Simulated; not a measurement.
Cell and atoms of amorphous Hf37O74 on monolayer 1H MoS2 (0001): The first 36 atoms are the crystal; the cell repeats, so the film has two interfaces. The lateral cell is the crystal's; the film's thickness and make-up were set by hand, and it can trade atoms with the crystal's faces. No test for moments was run.

The film was packed at random, melted and quenched by ab initio MD while the crystal's atoms were held, annealed with the faces free, and all was then relaxed with DFT. The hot cell started wider than the set density and was brought back towards it in steps. It is a model cell: composition and starting density were chosen by hand. No dispersion term was used.

```
Hf37Mo12O74S24
1.0
    9.55400     0.00000     0.00000
    0.00000    11.03200     0.00000
    0.00000     0.00000    21.53684
Mo S Hf O
12 24 37 74
Direct
  0.01552   0.15293   0.08695
  0.18202   0.40391   0.08602
  0.01535   0.65347   0.08595
  0.18061   0.90395   0.08604
  0.34776   0.15331   0.08592
  0.51630   0.40392   0.08447
  0.34812   0.65280   0.08486
  0.51512   0.90293   0.08724
  0.68221   0.15318   0.08719
  0.84943   0.40360   0.08637
  0.68203   0.65360   0.08410
  0.84796   0.90240   0.08743
  0.18047   0.07007   0.01385
  0.01556   0.31904   0.01342
  0.18093   0.57051   0.01294
  0.01409   0.82094   0.01396
  0.51571   0.07041   0.01469
  0.34792   0.32118   0.01342
  0.51499   0.57074   0.01142
  0.34863   0.82174   0.01372
  0.84847   0.06933   0.01475
  0.68521   0.31926   0.01421
  0.85015   0.56992   0.01277
  0.68132   0.82278   0.01344
  0.18243   0.07076   0.15889
  0.01599   0.32104   0.15886
  0.18203   0.57187   0.15851
  0.01755   0.81917   0.15976
  0.51388   0.07138   0.15918
  0.35053   0.32112   0.15700
  0.51633   0.57156   0.15579
  0.34368   0.81826   0.15869
  0.84906   0.07046   0.15990
  0.68091   0.32152   0.15826
  0.84757   0.57138   0.15813
  0.68126   0.81747   0.15817
  0.06206   0.85078   0.83266
  0.19686   0.07959   0.51334
  0.67890   0.85550   0.84045
  0.69505   0.43134   0.53964
  0.84364   0.58296   0.41800
  0.82968   0.05284   0.31536
  0.50415   0.24783   0.70796
  0.08261   0.51604   0.56294
  0.81643   0.63282   0.64228
  0.99985   0.30627   0.42706
  0.54076   0.89789   0.33954
  0.69378   0.27493   0.83302
  0.87819   0.55337   0.80868
  0.22768   0.08056   0.34773
  0.93872   0.19570   0.59469
  0.51074   0.56774   0.32589
  0.20105   0.56059   0.80060
  0.55472   0.59231   0.78288
  0.36325   0.04516   0.84857
  0.24838   0.75508   0.28911
  0.68342   0.95291   0.67605
  0.36823   0.85040   0.58191
  0.49616   0.26261   0.28827
  0.18976   0.57533   0.40292
  0.01460   0.87874   0.60896
  0.05126   0.26998   0.86415
  0.42957   0.52795   0.62414
  0.53388   0.16421   0.55981
  0.91338   0.11378   0.75150
  0.37776   0.35166   0.45789
  0.63879   0.16236   0.41496
  0.37659   0.35027   0.84883
  0.15089   0.33885   0.69286
  0.47705   0.65866   0.48351
  0.35600   0.82399   0.72713
  0.71883   0.87846   0.47337
  0.07044   0.81483   0.45436
  0.70192   0.92614   0.28076
  0.59289   0.40423   0.77681
  0.31968   0.17726   0.28028
  0.96509   0.24008   0.68524
  0.36137   0.66775   0.56639
  0.01773   0.68183   0.60872
  0.71171   0.19353   0.74762
  0.46135   0.20019   0.80257
  0.56905   0.78536   0.41111
  0.54032   0.96840   0.87936
  0.42935   0.62038   0.70669
  0.01220   0.47630   0.37807
  0.84853   0.20164   0.38900
  0.86173   0.39258   0.85071
  0.39153   0.01956   0.55014
  0.46757   0.73690   0.29171
  0.87349   0.86793   0.87167
  0.49605   0.29716   0.37811
  0.74508   0.25427   0.57424
  0.73087   0.95110   0.76380
  0.07249   0.33981   0.59630
  0.28390   0.71875   0.44903
  0.50448   0.43510   0.26674
  0.73372   0.98780   0.39316
  0.47218   0.05812   0.38145
  0.15840   0.98810   0.43108
  0.11189   0.74782   0.35916
  0.71013   0.56654   0.34757
  0.21961   0.85045   0.65303
  0.64785   0.05856   0.49841
  0.63690   0.57964   0.60462
  0.03900   0.49483   0.74749
  0.16460   0.42655   0.86860
  0.86299   0.77195   0.42166
  0.68367   0.58872   0.47965
  0.55955   0.81284   0.52809
  0.30649   0.22421   0.68046
  0.71106   0.65400   0.84397
  0.20350   0.94149   0.87955
  0.08712   0.22816   0.78004
  0.03913   0.05351   0.30933
  0.09008   0.05703   0.59257
  0.41350   0.52503   0.40907
  0.31928   0.91770   0.31458
  0.87547   0.49293   0.58483
  0.56708   0.10661   0.64940
  0.21178   0.74217   0.78052
  0.02130   0.19397   0.50129
  0.50208   0.86031   0.65615
  0.67572   0.17414   0.29918
  0.35269   0.98384   0.76445
  0.25200   0.20286   0.88386
  0.80610   0.81478   0.64216
  0.52231   0.35734   0.63081
  0.58343   0.28728   0.48478
  0.22441   0.49343   0.63514
  0.55312   0.32179   0.89782
  0.02635   0.65273   0.84563
  0.27327   0.58282   0.31274
  0.46609   0.47567   0.52444
  0.02139   0.95769   0.76204
  0.76524   0.59405   0.72963
  0.29976   0.40544   0.75977
  0.20586   0.23942   0.40379
  0.52593   0.77838   0.78431
  0.33814   0.22584   0.52311
  0.40044   0.54858   0.84354
  0.18876   0.44167   0.47827
  0.86370   0.03792   0.65112
  0.85264   0.41205   0.47031
  0.17080   0.87117   0.53573
  0.87212   0.16101   0.84822
  0.90643   0.88624   0.52265
  0.03649   0.63079   0.47675
```

Level of theory: PBE, scalar-relativistic without spin-orbit coupling (plane waves to 420 eV, PAW). Sampling: a 3×2×1 Γ-centred mesh; Fermi-Dirac width 0.05 eV; no spin polarisation. On the 2D mesh stress components reach 2.4 GPa and force components 0.16 eV/Å. The crystal spans z = 0.2 to 3.4 Å (c = 21.5 Å).

The quench (nominally 720 K/ps over its main leg) was far faster than any real one, so the model tends to hold more defects than a real film. A cell of this size samples the disorder only roughly.

log10 of the states by slice (weights in the atoms' Voronoi cells, binned by the atoms' height, so slices without atoms are blank; states per eV and 1 Å slice, plus 0.01; Gaussian width 0.15 eV), x = z in Å, y = E - EF in eV:

```
|5506048778777877788700|
|5505048778877877788700|
|5505048778777777778700|
|5606048778777777778700|
|6606038778777777777700|
|6706038777777776677700|
|7807037667767665677700|
|8808037566666555566600|
|7807027565645443344400|
|7807026454533110113300|
|7807025322200000013400|
|8907025211100000013400|
|8908025210000000013400|
|8908024210000000113400|
|8908025221000000113400|
|8908025221000000113400|
|6807015210000000002300|
|5706004100000000000100|
|2503002000000000000000|
|0000000000000000000000|
|0000000000000000000000|
|0000000000000000000000|
|3402001000012331111200|
|5705013234345664544500|
|6806035556566776766700|
|7807047677777776877800|
|8908058787887877877800|
|8908068787887887888800|
|8708058787887887888800|
|8708058787887887888800|
|8808068787887887878800|
|9808068787887887878800|
|8808068787887887878800|
|8808068787877886878800|
|7807058787877886878800|
|8808068787877887888800|
|8808068687777877888700|
|8808068687887887888700|
|8808058687887887888700|
|8808058687887887888700|
|8808058687887877787700|
|7707047687877776777600|
|8708037586777776676600|
|8808037576776665555400|
|8808036575766553233400|
```
Scale: ten equal steps from -2.000 (start of '0') to 1.532 (end of '9'), in the order '0123456789'; x runs from 0.489 to 21.0, y from -6.00 (bottom) to 5.00 (top).

Summed from the Fermi level, the states in the middle of each layer pass 0.03 per atom at these energies. Crystal: -0.9 and +0.8 eV; film: -0.9 and +3.2 eV. So the film's filled states set in 0.1 eV below the crystal's and its empty ones 2.4 eV above (a negative value turns the sense). These are onsets in a thin model, which defect states and tails can set, and only a guide to the band offsets. Semilocal gaps of insulators fall short by up to several eV, and these onsets with them.
